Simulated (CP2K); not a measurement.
Worked example: self-consistent single point of MgAl2Si2 (P-3m1, 5 atoms in the cell) in CP2K.

Computed with PBEsol, GPW, DZVP-MOLOPT-SR-GTH basis, GTH-PBE potentials (GTH_POTENTIALS) (CP2K 2026.2).

```xyz
5
Lattice="4.0834 0.0000 0.0000 -2.0417 3.5363 0.0000 0.0000 0.0000 6.6795" Properties=species:S:1:pos:R:3 pbc="T T T"
Mg     0.0000     0.0000     0.0000
Al     0.0000     2.3575     4.2395
Al     2.0417     1.1788     2.4400
Si     0.0000     2.3575     1.6276
Si     2.0417     1.1788     5.0519
```

Reference input (self-consistent single point, DFT PBEsol, GPW, DZVP-MOLOPT-SR-GTH basis, GTH-PBE potentials (GTH_POTENTIALS)): CUTOFF = 1000 Ry; REL_CUTOFF = 50 Ry; SMEAR/METHOD = MARZARI_VANDERBILT; SIGMA = 0.1 eV; KPOINTS/SCHEME = MACDONALD 8 8 4 0.0625 0.0625 0.125; XC_FUNCTIONAL = PBE:PBESOL; Mg/BASIS_SET = DZVP-MOLOPT-SR-GTH-q10; Mg/POTENTIAL = GTH-PBE-q10; Al/BASIS_SET = DZVP-MOLOPT-SR-GTH-q3; Al/POTENTIAL = GTH-PBE-q3; Si/BASIS_SET = DZVP-MOLOPT-SR-GTH-q4; Si/POTENTIAL = GTH-PBE-q4. This run's input differs from it in these lines:

```diff
@@ -16,3 +16,3 @@
     &MGRID
-      CUTOFF 1000
+      CUTOFF 800
       REL_CUTOFF 50
```

Output (repeated stretches shortened):

```
 SCF WAVEFUNCTION OPTIMIZATION

  Step     Update method      Time    Convergence         Total energy    Change
     1 NoMix/Diag. 0.30E+00      -     1.81210739       -75.5909137802 -7.56E+01
     2 Broy./Diag. 0.30E+00      -     0.01704814       -75.4403911082  1.51E-01
     3 Broy./Diag. 0.30E+00      -     0.10336760       -75.0615360346  3.79E-01
     4 Broy./Diag. 0.30E+00      -     0.00778565       -75.1343626373 -7.28E-02
     5 Broy./Diag. 0.30E+00      -     0.01795509       -75.1734669426 -3.91E-02
     6 Broy./Diag. 0.30E+00      -     0.00275268       -75.1496767903  2.38E-02
   [... 15 lines left out ...]
    22 Broy./Diag. 0.30E+00      -     0.00001788       -75.1272269358 -1.35E-06
    23 Broy./Diag. 0.30E+00      -     0.00000473       -75.1272271906 -2.55E-07
    24 Broy./Diag. 0.30E+00      -     0.00000206       -75.1272271607  3.00E-08
    25 Broy./Diag. 0.30E+00      -     0.00000059       -75.1272271580  2.65E-09
  *** SCF run converged in    25 steps ***

  Overlap energy of the core charge distribution:               0.00000000000110
  Self energy of the core charge distribution:               -178.14648173511179
  Core Hamiltonian energy:                                     49.73950075134938
  Hartree energy:                                              65.70349115601303
  Exchange-correlation energy:                                -12.42367707424834
  Smearing free energy correction:                             -0.00006025603869
  Fermi energy:                                                 0.21818851008758

  Total energy:                                               -75.12722715802565

 ENERGY| Total FORCE_EVAL ( QS ) energy [hartree]            -75.127227141879999

 FORCES| Atomic forces [hartree/bohr]
   [... lines left out ...]

 STRESS| Analytical stress tensor [bar]
 STRESS|                        x                   y                   z
 STRESS|      x        9.90928974450E+02  -3.57194124962E+02  -8.85090673285E+00
 STRESS|      y       -3.57194124962E+02   5.78060723182E+02   5.26181295186E+00
 STRESS|      z       -8.85090673285E+00   5.26181295186E+00  -9.58425956992E+02
 STRESS| 1/3 Trace                                             2.03521246880E+02
```

The run converged in 25 iterations. Against the reference run the free energy drops by 1.9 meV/atom, the pressure hardly changes (0.01 to 0.02 GPa) and the largest force stays at 0.124 eV/Å. The trigonal symmetry demands equal xx and yy stresses and no xy stress, so the xx–yy difference and the xy term in the output are numerical noise, as large as the pressure itself.

The starting cell comes from a database of computed structures (which also holds hypothetical and non-ambient phases and stackings), without a prior relaxation at this level. Values carry the incompleteness of an atom-centred basis. The potentials were made for another functional than the one used.

Cost on one core of a shared machine: roughly 90 s.
